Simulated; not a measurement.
**Migration barriers: Ru-vacancy pair in fcc Cu, neutral cell**

System: Ru-vacancy pair (Ru on one host Cu site, one Cu site vacant) in fcc Cu (neutral cell). All values below come from PBE, PAW (plane waves to 420 eV).

32-site cell at the relaxed PBE lattice, a 3×3×3 k-point mesh shifted by half a step, smearing 0.10 eV, spin-restricted, no finite-size correction. The cell is 7.26 Å wide, so a vacancy 3.63 Å from Ru lies just as far from a periodic image of Ru, and site energies and barriers can differ from those of an isolated pair. No zero-point or tunnelling terms. Forms of the defect that were not tried may lie lower.

Barriers: single points on a 5×5×5 k-point mesh shifted by half a step at the bands' geometries.

| Route | Start site over the lowest site run (eV) | Hop (Å) | Forward barrier (eV) | Backward barrier (eV) | Neighbours at the start | Neighbours at the saddle | Saddle order | Forward, on the band's own sampling (eV) |
|---|---|---|---|---|---|---|---|---|
| a nearby Cu atom hops onto the vacant site (Ru-vacancy distance between ideal sites 2.57 → 3.63 Å) | 0.13 | 2.49 | 0.66 | 0.78 | 4 Cu at 2.54, Cu at 2.56, 3 Cu at 2.58, 2 Cu at 2.59, Cu at 2.61 Å | 4 Cu at 2.37, 2 Cu at 2.79, Cu at 2.83; Ru at 2.78 Å | not checked, on a symmetry element | 0.65 |

Paths come from CI-NEB runs.  A band can be held on a symmetry element, so unchecked saddle points there may be too high. A further band (a nearby Cu atom hops onto the vacant site (Ru-vacancy distance between ideal sites 5.13 → 4.45 Å), 2.52 Å) gave 0.71 eV forward on its own sampling, with its saddle 0.91 eV above the lowest site run. A further band (a nearby Cu atom hops onto the vacant site (Ru-vacancy distance between ideal sites 3.63 → 4.45 Å), 2.52 Å) gave 0.79 eV forward on its own sampling, with its saddle 0.79 eV above the lowest site run. A further band (a nearby Cu atom hops onto the vacant site (Ru-vacancy distance between ideal sites 2.57 → 4.45 Å), 2.49 Å) gave 0.69 eV forward on its own sampling, with its saddle 0.84 eV above the lowest site run.

The whole set of runs took roughly 8 core-hours.
